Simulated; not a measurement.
**Li vacancy + O vacancy (ferroelectric LiNbO3 host)**

The numbers are results of PBE, PAW (plane waves to 420 eV), not measurements. The supercell holds 120 host sites (2×2×1 repeats of the unit cell), with a 2×2×2 Γ-centred k-point sampling for the final energies. Sites at the start: the Li site; O 2.08 Å away. Charged cells carry a point-charge image correction with potential alignment at far atoms. Dielectric constants: PBE linear response of the host. Host gap at this level: 3.53 eV. A cell of this size leaves errors of a few tenths of an eV. Levels are measured in PBE's own, too narrow, gap. Spin–orbit coupling is left out. Each state is the lowest found from its start.

Formation energies E_f are given with the Fermi level at the valence-band maximum. Chemical conditions: Li-rich (Δμ(Li) = -1.11 eV, Δμ(O) = -3.31 eV, bounded by LiNbO2 (P6_3/mmc), Li2O (Fm-3m); only phases computed here count, gases as isolated molecules at 0 K); Nb-rich (Δμ(Li) = -1.95 eV, Δμ(O) = -3.31 eV, bounded by LiNbO2 (P6_3/mmc), Nb2O5 (C2/c); only phases computed here count, gases as isolated molecules at 0 K); O-rich (Δμ(Li) = -2.82 eV, Δμ(O) = 0.00 eV, bounded by Li2O2 (P6_3/mmc); only phases computed here count, gases as isolated molecules at 0 K). Reference phases: Li: bcc Li, O: O2 molecule in a box.

| charge | moment (μB) | point group | largest move off a lattice site (Å) | image correction with alignment (eV) | E_f, Li-rich (eV) | E_f, Nb-rich (eV) | E_f, O-rich (eV) | above the lowest spin state (eV) |
|---|---|---|---|---|---|---|---|---|
| +1 | 0.0 | C1 | 0.49 | -0.11 | -0.63 | -1.47 | 0.97 | 0.00 |
| +1 | not spin-polarised | C1 | 0.49 | -0.11 | -0.63 | -1.47 | 0.97 | 0.00 |
| 0 | 1.0 | C1 | 0.44 | 0.00 | 2.68 | 1.84 | 4.27 | 0.00 |
| 0 | 1.0 | C1 | 0.44 | 0.00 | 2.68 | 1.84 | 4.27 | 0.00 |
| −1† | not spin-polarised | – | 0.44 | 0.12 | – | – | – | 0.00 |

† Not settled in this cell, so no level is given: charge −1: carriers not clearly localised.

Point groups are those of the whole cell at tolerances of 0.03 and 0.1 Å ("near" where only the looser one holds); none is given for unsettled states.

Starting moments that weren't kept: charge +1 began with 2 μB and ended with 0.0; charge 0 began with 3 μB and ended with 1.0.

Transition levels above the valence-band maximum: ε(+1/0) = 3.30 eV. With a charge missing or unsettled, these needn't be thermodynamic levels.

Flagged in the runs: a doubtful potential alignment, a host whose relaxation on this sampling wasn't shown to rest, a strain field that reaches the edge of the cell.

All states together cost very roughly 7 core-hours.
